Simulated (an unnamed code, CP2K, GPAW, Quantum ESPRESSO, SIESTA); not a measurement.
## ScPb3 (I4/mmm, 4 atoms in the cell) computed with different codes at matched settings

Self-consistent single point.

```
CELL_PARAMETERS angstrom
     -2.26730     2.26730     5.52468
      2.26730    -2.26730     5.52468
      2.26730     2.26730    -5.52468
ATOMIC_POSITIONS crystal
  Sc 0.00000 0.00000 0.00000
  Pb 0.75000 0.25000 0.50000
  Pb 0.25000 0.75000 0.50000
  Pb 0.50000 0.50000 0.00000
```

Shared settings, as the unnamed code writes them: kpoints.mp_grid.grid = 7 7 7; scf.occupations.method = gaussian; scf.occupations.width = 0.05 eV. Potentials and cutoffs stand in the table.

```tsv
code	model	pressure (GPa)	cutoff
Quantum ESPRESSO	PBEsol, GBRV 1.5 ultrasoft (PBESOL) pseudopotentials	-3.11	50 Ry
unnamed code	PBEsol, PAW files made with PBE	-2.98	420 eV
GPAW	PBEsol, GPAW PAW datasets PBEsol (made by gpaw-setup)	-3.23	800 eV
SIESTA	GGA PBEsol, numerical atomic orbitals DZP, PseudoDojo PBEsol standard norm-conserving potentials (rewritten from UPF to PSML)	-2.70	grid 400 Ry
CP2K	PBEsol, GPW, DZVP-MOLOPT-SR-GTH basis, GTH-PBE potentials (GTH_POTENTIALS)	-1.10	grid 600 Ry
```

On the unnamed code's run: spin-orbit coupling is off.

The spread over the programs that give each value: pressure within 2.13 GPa.

SIESTA and CP2K use small atom-centred bases, whose incompleteness enters pressures, forces and empty levels differently from a plane-wave cutoff. The unnamed code's pressure is given at a fixed set of plane waves, as the other plane-wave codes print theirs. In the pressure, CP2K (by 2.01) lies more than 1 GPa from the median of the plane-wave programs. Its Pb potential also keeps the 5d electrons in the core (23 valence electrons in the cell, against 53 in the other codes), so the basis needn't be the only cause.

The starting cell comes from a database of computed structures (which also holds hypothetical and non-ambient phases and stackings), without a prior relaxation at this level.

Left out of this page: Elk and FLEUR (not drawn, or without a comparable value).

Keys are those of the unnamed code.
